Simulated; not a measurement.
This concerns the formation energy of the neutral Cu_Zn + Zn_Cu in ZnCu2SnS4 (I-4). Reaction: 8 ZnCu2SnS4 (I-4) → cell A.

Cell A: a supercell of 64 sites of ZnCu2SnS4 (I-4) with Zn on a Cu site (4 S at 2.34–2.38 Å); Cu on a Zn site (4 S at 2.30–2.33 Å); the closest two of these centres are 3.9 Å apart; spin state with PBE: run without spin, k-point mesh 2×2×2.
```xyz
64
Lattice="10.9357 0.0000 0.0000 0.0000 10.9357 0.0000 0.0000 0.0000 10.9368" Properties=species:S:1:pos:R:3 pbc="T T T"
Zn    -0.0264     2.7099     2.6925
Cu    -0.0025     0.0072     0.0002
Cu     2.7322    -0.0020     2.7365
Sn     2.7643     2.7733     0.0301
S      1.3307     1.2818     1.4073
S      4.0699     1.4143     3.9953
S      4.1833     4.1696     1.4493
S      1.4260     4.0829     4.0285
Zn     2.7636    -0.0180     8.2448
Zn     2.7629     2.7117     5.4468
Cu    -0.0169     2.7499     8.2141
Sn    -0.0259    -0.0247     5.4284
S      4.0888     4.0497     6.8931
S      1.2768     4.1441     9.5188
S      1.3877     1.4260     6.9059
S      4.1909     1.3296     9.5353
Zn    -0.0011     8.1970     2.7215
Cu    -0.0036     5.4609    -0.0031
Cu     2.7658     5.4669     2.7028
Sn     2.7359     8.1989     0.0095
S      1.3165     6.7377     1.4137
S      4.0169     6.8807     4.0516
S      4.1504     9.6643     1.4115
S      1.4637     9.5102     4.0460
Zn     2.7144     5.4858     8.2296
Cu     2.7447     8.2005     5.4674
Cu    -0.0029     8.2048     8.2089
Sn    -0.0311     5.4923     5.5012
S      4.0514     9.4697     6.8974
S      1.2753     9.6127     9.5299
S      1.4168     6.9360     6.8869
S      4.1935     6.7884     9.5281
Cu     5.4884     2.7511     2.7102
Cu     5.4894     0.0155     0.0130
Cu     8.1854     0.0147     2.7091
Sn     8.1690     2.6986     0.0257
S      6.7569     1.2956     1.4453
S      9.4627     1.4179     4.0458
S      9.6033     4.1869     1.4049
S      6.9115     4.0144     4.0075
Zn     8.1997     0.0062     8.2103
Cu     8.1844     2.7546     5.4518
Cu     5.4814     2.7197     8.2131
Sn     5.4610    -0.0032     5.4772
S      9.5085     4.0069     6.8892
S      6.7434     4.1430     9.5337
S      6.8838     1.4567     6.8785
S      9.6562     1.3224     9.5206
Zn     5.4683     8.2046     2.7275
Cu     5.4503     5.4540     0.0172
Cu     8.1860     5.4551     2.7441
Sn     8.1993     8.2052     0.0043
S      6.7897     6.7440     1.4152
S      9.4753     6.8805     4.0488
S      9.6163     9.6606     1.4176
S      6.9178     9.5319     4.0539
Zn     8.1911     5.4641     8.2233
Cu     8.1937     8.2024     5.4693
Cu     5.4698     8.2002     8.2124
Sn     5.5400     5.4708     5.4038
S      9.5239     9.4819     6.8840
S      6.7461     9.6164     9.5222
S      6.8801     6.9246     6.8955
S      9.6558     6.7909     9.5243
```

Reference: ZnCu2SnS4 (I-4), 64 atoms in the cell, the relaxed perfect crystal repeated, atoms not moved again; spin state with PBE: run without spin, k-point mesh 2×2×2 on the run's own vectors.

Plane-wave PAW calculations with the program, its default PAW set, cutoff 500 eV. The structures are at rest with PBE, within the held lattices; other levels are single points on them. Neutral cells; Fermi-Dirac smearing of at most 0.05 eV in the solids, energies taken to zero width. The lattices are those relaxed with PBE, so at other levels the solids can be strained. Larger cells are relaxed from a start prepared with the learned potential CHGNet till forces fall under 0.03 eV/Å, which some starts already meet. A dispersion term (D3(BJ), or D4 for r2SCAN) was computed beside these levels and is taken off wherever the name lacks it. The PAW files were made for PBE and serve at the other functionals too. Space groups of crystals are read within 0.01 Å. No zero-point or thermal terms. The structures are the rest points that the relaxations reached, not proven lowest. Spin-orbit coupling is left out. No Hubbard U is applied. Values are for these cell sizes. Mesh and cell size may move defect energies by 0.1 eV or more.

Problem. What is the computed value (r2SCAN)?

Solution. 0.24 eV, for 8 ZnCu2SnS4 (I-4) → cell A.
